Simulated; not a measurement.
Take La2O3 (space group P-3m1, No. 164; a = 3.940 Å, c = 6.188 Å) as the base.

Structures relaxed with PBE (plane waves to 420 eV, PAW, no spin-orbit coupling).

Base:

Simulated powder pattern, Cu Kα1, λ = 1.54056 Å (kinematic, ideal powder, no thermal factors, no anomalous dispersion; the 14 strongest lines at most, above 2 %, up to 2θ = 90°):

```
2θ (°)  I/Imax (%)    hkl
------  ----------  -----
26.09           29  (100)
28.83           28  (002)
29.88          100  (011)
39.27           27  (012)
46.03           34  (110)
51.74           28  (103)
55.23           27  (112)
55.85           18  (201)
62.07          6.5  (202)
71.73           11  (023)
75.19           15  (121)
78.56          9.6  (114)
82.92          7.9  (105)
89.56           12  (213)
```

One thing is altered: a fraction x = 0.667 of the O sites is given to S, ordered in a cell of 10 atoms (starting symmetry P2_1/m) and fully relaxed.

Starting cell:

```
CELL_PARAMETERS angstrom
     -2.20958     3.82711     0.00000
      0.00000     0.00000    -6.94006
     -6.62875    -3.82711     0.00000
ATOMIC_POSITIONS crystal
  La 0.50000 0.75261 0.83333
  La 0.00000 0.75261 0.33333
  La 0.00000 0.24739 0.66667
  La 0.50000 0.24739 0.16667
  S  0.00000 0.00000 0.00000
  S  0.50000 0.00000 0.50000
  S  0.50000 0.35472 0.83333
  O  0.00000 0.35472 0.33333
  S  0.00000 0.64528 0.66667
  O  0.50000 0.64528 0.16667
```

Problem. Predict the new powder pattern.

Solution. 
Simulated powder pattern, Cu Kα1, λ = 1.54056 Å (kinematic, ideal powder, no thermal factors, no anomalous dispersion; the 14 strongest lines at most, above 2 %, up to 2θ = 90°):

```csv
2θ (°),d (Å),I/Imax (%),hkl
23.88,3.723,100,(1 0 -2)
25.58,3.479,48,(200)
26.06,3.416,14,(102)
27.65,3.224,70,(111)
32.22,2.776,12,(1 1 -2)
33.91,2.641,18,(112)
34.48,2.599,36,(2 1 -1)
36.07,2.488,21,(211)
39.10,2.302,27,(013)
43.40,2.083,23,(020)
47.02,1.931,18,(311)
49.08,1.855,16,(014)
50.14,1.818,14,(1 2 -2)
51.06,1.787,14,(220)
```

The indices refer to each structure's own conventional cell; one index is shown for lines that coincide. The space group is now P2_1/m (No. 11).

Each cell is one ordered arrangement of few atoms, which overstates ordering effects compared with a random alloy. No phonon test of stability was made.

The program is a first-principles code.
